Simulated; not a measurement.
**A computed series for InSb: response to strain**

The parent structure is InSb in the zinc blende structure (space group F-43m, No. 216; a = 6.519 Å). Axes: x, y, z lie along the cube axes.

Strains are applied to the cell and any free atomic positions relax.

Method: PBEsol, no SOC.

Candidates:
(a) uniaxial strain ε_zz = +0.50 %
(b) uniaxial strain ε_zz = +2.00 %
(c) uniaxial strain ε_zz = +2.50 %

Notes on the quantities. energy relative to the base: free energy F.

Q: Order them by energy relative to the base, highest first.

A: (c) uniaxial strain ε_zz = +2.50 % (+4.0 meV/atom), (b) uniaxial strain ε_zz = +2.00 % (+2.6 meV/atom), (a) uniaxial strain ε_zz = +0.50 % (+0.2 meV/atom)

Stability against distortions was not tested. All final runs are without spin polarisation.
